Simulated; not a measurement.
Worked calculations on one periodic cell of amorphous Si$_{28}$C$_{16}$N$_{24}$O$_{4}$H$_{8}$: Si28C16N24O4H8, 80 atoms, volume 1002.5 Å³, made by a melt-quench on the CHGNet potential and relaxed with DFT. Level of theory: PBE, scalar-relativistic without spin-orbit coupling (plane waves to 420 eV, PAW). Sampling: a 2×2×2 Γ-centred mesh; Fermi-Dirac width 0.02 eV; no spin polarisation. The cell is small and was quenched far faster than a real film, so it is one sample of the glass.

Question: What are its mass density and number density?

Answer: Mass: 28 × 28.085 + 16 × 12.011 + 24 × 14.007 + 4 × 15.999 + 8 × 1.008 = 1386.8 u. With 1 u/Å³ = 1.66054 g/cm³ the density is 1386.8 × 1.66054 / 1002.5 = 2.30 g/cm³; the number density is 80 / 1002.5 = 0.0798 atoms/Å³.

Four energies for an added electron at PBE on the zone centre alone (charged cells in a uniform background, spin-polarised): neutral at the neutral geometry -33436.530 eV; charged at the neutral geometry -33429.742 eV; charged and relaxed -33429.951 eV; neutral at the charged geometry -33436.306 eV.

Question: Find the two relaxation energies and their sum, the reorganisation energy.

Answer: On charging: -33429.742 − (-33429.951) = 0.21 eV. On discharging: -33436.306 − (-33436.530) = 0.22 eV. The sum is 0.43 eV. Each difference is between equal charges, so the background's constant drops out. The carrier's level spreads over 16 atoms' worth.

Four energies for a hole at PBE on the zone centre alone (charged cells in a uniform background, spin-polarised): neutral at the neutral geometry -33436.530 eV; charged at the neutral geometry -33442.227 eV; charged and relaxed -33442.451 eV; neutral at the charged geometry -33436.253 eV.

Question: Find the two relaxation energies and their sum, the reorganisation energy.

Answer: On charging: -33442.227 − (-33442.451) = 0.22 eV. On discharging: -33436.253 − (-33436.530) = 0.28 eV. The sum is 0.50 eV. Each difference is between equal charges, so the background's constant drops out. The carrier's level spreads over 10 atoms' worth, against 16 for the added electron, and the two sums are close. PBE tends to spread carriers too far, which can make such sums too small.
